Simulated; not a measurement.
# TlBr: response to strain

Base system: TlBr in the CsCl type structure (space group Pm-3m, No. 221; a = 3.840 Å). Axes: x, y, z lie along the cube axes.

Strains are applied to the cell and any free atomic positions relax; under biaxial strain the out-of-plane vector relaxes too.

Method: LDA, scalar-relativistic without spin-orbit coupling.

Notes on the quantities. energy relative to the base: free energy F; in-plane stress: mean in-plane stress (compression positive).

```tsv
case	energy relative to the base	ratio −ε⊥/ε∥	in-plane stress
base	0 meV/atom	–	–
biaxial strain −2.50 %, plane normal [111], relaxed out of plane	+5.8 meV/atom	1.23	+1.3 GPa
biaxial strain −2.08 %, plane normal [111], relaxed out of plane	+4.0 meV/atom	1.17	+1.1 GPa
biaxial strain −1.67 %, plane normal [111], relaxed out of plane	+2.6 meV/atom	1.11	+0.9 GPa
biaxial strain −0.42 %, plane normal [111], relaxed out of plane	+0.2 meV/atom	–	+0.2 GPa
biaxial strain +0.42 %, plane normal [111], relaxed out of plane	+0.2 meV/atom	–	-0.2 GPa
biaxial strain +1.25 %, plane normal [111], relaxed out of plane	+1.5 meV/atom	0.87	-0.6 GPa
biaxial strain +1.67 %, plane normal [111], relaxed out of plane	+2.6 meV/atom	0.84	-0.8 GPa
biaxial strain +2.08 %, plane normal [111], relaxed out of plane	(withheld)	(withheld)	(withheld)
biaxial strain +2.50 %, plane normal [111], relaxed out of plane	+5.6 meV/atom	0.78	-1.2 GPa
```

Question: Some entries are withheld; estimate them.

Answer: 
- biaxial strain +2.08 %, plane normal [111], relaxed out of plane, energy relative to the base: +3.9 meV/atom
- biaxial strain +2.08 %, plane normal [111], relaxed out of plane, ratio −ε⊥/ε∥: 0.82
- biaxial strain +2.08 %, plane normal [111], relaxed out of plane, in-plane stress: -1.0 GPa

No phonon test of stability was made.
